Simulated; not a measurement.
Start from HfO2 in the fluorite structure (space group Fm-3m, No. 225; a = 5.058 Å).

Structures relaxed with r2SCAN/PAW, scalar-relativistic without spin-orbit coupling.

Base:

Simulated powder pattern, Cu Kα1, λ = 1.54056 Å (kinematic, ideal powder, no thermal factors, no anomalous dispersion; the 14 strongest lines at most, above 2 %, up to 2θ = 90°):

```csv
2θ (°),I/Imax (%),hkl
30.59,100,(111)
35.46,34,(200)
51.02,50,(220)
60.67,45,(311)
63.67,9.6,(222)
75.05,7.8,(400)
83.17,19,(331)
85.84,14,(420)
```

Now apply this change: a fraction x = 0.667 of the Hf sites is given to Zr, ordered in a cell of 9 atoms (starting symmetry P-3m1) and fully relaxed.

Starting cell:

```xyz
9
Lattice="-2.5395 0.0000 -2.5395 2.5395 -2.5395 0.0000 -5.0791 -5.0791 5.0791" Properties=species:S:1:pos:R:3 pbc="T T T"
Zr     0.0000     0.0000     0.0000
Zr    -2.5395    -5.0791     2.5395
Hf    -2.5395    -2.5395     0.0000
O     -3.8093    -6.3488     3.8093
O     -3.8093    -3.8093     1.2698
O     -1.2698    -1.2698     1.2698
O     -3.8093    -3.8093     3.8093
O     -1.2698    -3.8093     1.2698
O     -1.2698    -1.2698    -1.2698
```

Problem. Predict the new powder pattern.

Solution. 
Simulated powder pattern, Cu Kα1, λ = 1.54056 Å (kinematic, ideal powder, no thermal factors, no anomalous dispersion; the 14 strongest lines at most, above 2 %, up to 2θ = 90°):

```
2θ (°)  I/Imax (%)    hkl
------  ----------  -----
10.05           15  (001)
20.17          3.3  (002)
28.68          4.6  (100)
30.46          100  (101)
35.31           29  (012)
42.33          3.4  (013)
50.80           54  (110)
51.93          2.4  (111)
60.40           43  (021)
63.39          8.1  (202)
74.69          8.3  (024)
82.76           18  (211)
85.41           11  (122)
```

The indices refer to each structure's own conventional cell; one index is shown for lines that coincide. The space group is now P-3m1 (No. 164).

Each cell is one ordered arrangement of few atoms, which overstates ordering effects compared with a random alloy. Whether these cells are dynamically stable was not tested. This is not the structure that HfO2 has at room temperature and ambient pressure.
